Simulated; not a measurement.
**A computed series for Mg3Sb2: alloy series**

The parent structure is Mg3Sb2 (space group P-3m1, No. 164; a = 4.551 Å, c = 7.181 Å).

The other end (x = 1) is Mg3Te2 (space group P-3m1, No. 164; a hypothetical phase, not in the database extracts checked): 27.25 Å³/atom, gap zero; this end may not be an ambient phase.

Te replaces a fraction x of Sb; each row is one arrangement (x, atoms in the cell, starting space group or random), fully relaxed.

Level of theory: PBEsol (PAW; 420 eV plane waves; scalar-relativistic without spin-orbit coupling).

Candidates:
(a) x(Te) = 0.75, 10 atoms, P3m1
(b) x(Te) = 0.5, 10 atoms, P-3m1
(c) x(Te) = 0.25, 10 atoms, Cm

Base values:

| Quantity | Result |
|---|---|
| Shortest interatomic distance | 2.822 Å |

Question: Order them by shortest interatomic distance, lowest first.

Answer: (c) x(Te) = 0.25, 10 atoms, Cm (2.815 Å), (b) x(Te) = 0.5, 10 atoms, P-3m1 (2.832 Å), (a) x(Te) = 0.75, 10 atoms, P3m1 (2.879 Å)

Each cell is one ordered arrangement of few atoms, which overstates ordering effects compared with a random alloy. Spin-orbit coupling, missing from the scalar runs, can matter with Sb. No phonon test of stability was made. The final runs are not spin-polarised. An odd electron count without spin: Mg6SbTe3 and Mg6Sb3Te. Mg3Te2 changed shape or symmetry markedly on relaxing and may have left the parent's structure type. Under x(Te) = 0.75, 10 atoms, P3m1 the cell changed shape so far that it is another structure. The zero or small gap of Mg3Sb2 can change with the level of theory.
